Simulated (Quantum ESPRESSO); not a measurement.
# A self-consistent single point of TiCo (Pm-3m, 2 atoms in the cell) with Quantum ESPRESSO

Computed with PBEsol, GBRV 1.5 ultrasoft (PBESOL) pseudopotentials (plane waves; Quantum ESPRESSO).

Input as run:

```fortran
&CONTROL
   calculation = 'scf'
   prefix = 'tico'
   outdir = './work'
   pseudo_dir = './'
   tprnfor = .true.
   tstress = .true.
/
&SYSTEM
   ibrav = 0
   nat = 2
   ntyp = 2
   ecutwfc = 50
   ecutrho = 400
   occupations = 'smearing'
   smearing = 'cold'
   degauss = 0.019992
   nspin = 2
   starting_magnetization(1) = 0.083
   starting_magnetization(2) = 0.176
/
&ELECTRONS
   conv_thr = 1.0d-9
   mixing_beta = 0.4
/
ATOMIC_SPECIES
Ti    47.8670  ti_pbesol_v1.4.uspp.F.UPF
Co    58.9332  co_pbesol_v1.2.uspp.F.UPF
ATOMIC_POSITIONS {crystal}
Ti    0.000000000    0.000000000    0.000000000
Co    0.500000000    0.500000000    0.500000000
K_POINTS {automatic}
11 11 11  0 0 0
CELL_PARAMETERS {angstrom}
   2.986110000     0.000000000     0.000000000
   0.000000000     2.986110000     0.000000000
   0.000000000     0.000000000     2.986110000
```

Output, abridged:

```
     Message from routine setup:
     using ibrav=0 with symmetry is DISCOURAGED, use correct ibrav instead
     G-vector sticks info
     --------------------
     sticks:   dense  smooth     PW     G-vecs:    dense   smooth      PW
     Sum        1005     505    161                24207     8601    1503

     bravais-lattice index     =            0
     lattice parameter (alat)  =       5.6429  a.u.
     unit-cell volume          =     179.6859 (a.u.)^3
     number of atoms/cell      =            2
     number of atomic types    =            2
     number of electrons       =        29.00
     number of Kohn-Sham states=           19
     kinetic-energy cutoff     =      50.0000  Ry
     charge density cutoff     =     400.0000  Ry
     scf convergence threshold =      1.0E-09
     mixing beta               =       0.4000
     number of iterations used =            8  plain     mixing
     Exchange-correlation= SLA  PW   PSX  PSC
                           (   1   4  10   8   0   0   0)

     crystal axes: (cart. coord. in units of alat)
               a(1) = (   1.000000   0.000000   0.000000 )
               a(2) = (   0.000000   1.000000   0.000000 )
               a(3) = (   0.000000   0.000000   1.000000 )

     reciprocal axes: (cart. coord. in units 2 pi/alat)
               b(1) = (  1.000000  0.000000  0.000000 )
               b(2) = (  0.000000  1.000000  0.000000 )
               b(3) = (  0.000000  0.000000  1.000000 )

     ./ti_pbesol_v1.4.uspp.F.UPF
     Pseudo is Ultrasoft + core correction, Zval = 12.0
     Using radial grid of  851 points,  6 beta functions with:
     Q(r) pseudized with  6 coefficients,  rinner =    1.000   1.000   1.000
                                                       1.000   1.000

     ./co_pbesol_v1.2.uspp.F.UPF
     Pseudo is Ultrasoft + core correction, Zval = 17.0
     Using radial grid of  863 points,  6 beta functions with:
     Q(r) pseudized with  8 coefficients,  rinner =    1.200   1.200   1.200
                                                       1.200   1.200

     atomic species   valence    mass     pseudopotential
     Ti               12.00    47.86700     Ti( 1.00)
     Co               17.00    58.93320     Co( 1.00)

     Starting magnetic structure
     atomic species   magnetization
     Ti              0.083
     Co              0.176

     48 Sym. Ops., with inversion, found

   Cartesian axes

     site n.     atom                  positions (alat units)
         1        Ti     tau(   1) = (   0.0000000   0.0000000   0.0000000  )
         2        Co     tau(   2) = (   0.5000000   0.5000000   0.5000000  )

     number of k points=    56  Marzari-Vanderbilt smearing, width (Ry)=  0.0200
                       cart. coord. in units 2pi/alat
        k(    1) = (   0.0000000   0.0000000   0.0000000), wk =   0.0007513
        k(    2) = (   0.0000000   0.0000000   0.0909091), wk =   0.0045079
        k(    3) = (   0.0000000   0.0000000   0.1818182), wk =   0.0045079
   [... 53 lines left out ...]

     Dense  grid:    24207 G-vectors     FFT dimensions: (  36,  36,  36)

     Smooth grid:     8601 G-vectors     FFT dimensions: (  25,  25,  25)

     Initial potential from superposition of free atoms

     starting charge      27.0000, renormalised to      29.0000

     negative rho (up, down):  4.597E-04 3.897E-04

     Self-consistent Calculation

     iteration #  1     ecut=    50.00 Ry     beta= 0.40
     Davidson diagonalization with overlap
     ethr =  1.00E-02,  avg # of iterations =  3.4

     negative rho (up, down):  6.181E-05 1.027E-04

     total energy              =    -397.40831346 Ry
     estimated scf accuracy    <      42.59084817 Ry

     total magnetization       =     0.67 Bohr mag/cell
     absolute magnetization    =     0.68 Bohr mag/cell

     iteration #  2     ecut=    50.00 Ry     beta= 0.40
     Davidson diagonalization with overlap
     ethr =  1.00E-02,  avg # of iterations =  4.1

     negative rho (up, down):  1.555E-04 1.864E-04

     total energy              =    -418.63519026 Ry
     estimated scf accuracy    <      41.80165761 Ry

     total magnetization       =     0.35 Bohr mag/cell
     absolute magnetization    =     0.36 Bohr mag/cell

     iteration #  3     ecut=    50.00 Ry     beta= 0.40
     Davidson diagonalization with overlap
     ethr =  1.00E-02,  avg # of iterations =  2.1

     negative rho (up, down):  2.283E-04 2.541E-04

     total energy              =    -417.55652596 Ry
     estimated scf accuracy    <      12.61716923 Ry

     total magnetization       =     0.27 Bohr mag/cell
     absolute magnetization    =     0.27 Bohr mag/cell

   [... 38 blocks of this kind left out ...]

     iteration # 42     ecut=    50.00 Ry     beta= 0.40
     Davidson diagonalization with overlap
     ethr =  6.71E-10,  avg # of iterations =  2.4

     negative rho (up, down):  3.317E-04 3.210E-04

     total energy              =    -417.47428617 Ry
     estimated scf accuracy    <          5.3E-09 Ry

     total magnetization       =     0.72 Bohr mag/cell
     absolute magnetization    =     0.97 Bohr mag/cell

     iteration # 43     ecut=    50.00 Ry     beta= 0.40
     Davidson diagonalization with overlap
     ethr =  1.84E-11,  avg # of iterations =  2.8

     negative rho (up, down):  3.317E-04 3.210E-04

     Magnetic moment per site  (integrated on atomic sphere of radius R)
     atom   1 (R=0.357)  charge= 10.0026  magn= -0.0593
     atom   2 (R=0.357)  charge= 15.8632  magn=  0.8404

     End of self-consistent calculation

     Number of k-points >= 100: set verbosity='high' to print the bands.

     the Fermi energy is    16.4236 ev

!    total energy              =    -417.47428617 Ry
     estimated scf accuracy    <          3.8E-10 Ry
     smearing contrib. (-TS)   =      -0.00164626 Ry
     internal energy E=F+TS    =    -417.47263991 Ry

     The total energy is F=E-TS. E is the sum of the following terms:
     one-electron contribution =    -212.56696668 Ry
     hartree contribution      =     120.97952417 Ry
     xc contribution           =     -50.18805729 Ry
     ewald contribution        =    -275.69714012 Ry

     total magnetization       =     0.71 Bohr mag/cell
     absolute magnetization    =     0.97 Bohr mag/cell

     convergence has been achieved in  43 iterations

     negative rho (up, down):  3.317E-04 3.210E-04

     Forces acting on atoms (cartesian axes, Ry/au):

     atom    1 type  1   force =     0.00000000    0.00000000    0.00000000
     atom    2 type  2   force =     0.00000000    0.00000000    0.00000000

     Total force =     0.000000     Total SCF correction =     0.000000

     negative rho (up, down):  3.317E-04 3.210E-04
          total   stress  (Ry/bohr**3)                   (kbar)     P=      -83.10
  -0.00056491   0.00000000   0.00000000          -83.10        0.00        0.00
   0.00000000  -0.00056491   0.00000000            0.00      -83.10        0.00
   0.00000000   0.00000000  -0.00056491            0.00        0.00      -83.10

   JOB DONE.
```

The run converged in 43 iterations.

The starting cell comes from a database of computed structures (which also holds hypothetical and non-ambient phases and stackings), without a prior relaxation at this level. With one Co atom in the cell, the Co moments can only be parallel to each other; Ti carries a small opposite moment. Real TiCo is a paramagnet without ordered moments, and no non-magnetic solution was run for comparison, so the moment of 0.71 Bohr magnetons per cell belongs to this functional, cell and start, not to the measured material. With a pressure of about -8 GPa the cell is away from its equilibrium volume at this level.

Cost on one core of a shared machine: roughly 90 s.
